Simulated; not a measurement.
**GaAgSe2: pressure series**

The parent structure is GaAgSe2 in the chalcopyrite structure (space group I-42d, No. 122; a = 5.917 Å, c = 11.103 Å).

Cell and atoms are relaxed at each pressure.

Calculations: unnamed code, PBEsol, PAW, cutoff 420 eV, no SOC.

Notes on the quantities. enthalpy: H = E + PV relative to the base's energy.

| variant | c/a ratio | enthalpy | lattice parameter a |
|---|---|---|---|
| base | 1.877 | – | 5.917 Å |
| pressure 3 GPa | 1.861 | +0.44 eV/atom | 5.845 Å |
| pressure 7 GPa | 1.827 | +1.01 eV/atom | 5.787 Å |
| pressure 15 GPa | 1.102 | +2.02 eV/atom | 6.444 Å |
| pressure 30 GPa | 0.768 | +3.53 eV/atom | 6.869 Å |
| pressure 50 GPa | 0.769 | +5.39 eV/atom | 6.676 Å |
| pressure 75 GPa | 0.771 | +7.53 eV/atom | 6.501 Å |
| pressure 100 GPa | 0.771 | +9.53 eV/atom | 6.371 Å |

The mesh was chosen for an insulator and is coarse for the gapless case. From pressure 15 GPa on, the axis ratios lie over 15 % from the base's, so the cell there is far from its starting form. Load acts through the strain it causes; cell and atoms are relaxed under it. Stability against distortions was not tested. No other phases were tried under pressure. The final runs are not spin-polarised. Along this pressure series the structure jumps between pressure 15 GPa and pressure 30 GPa; cells beyond that are another form of it.
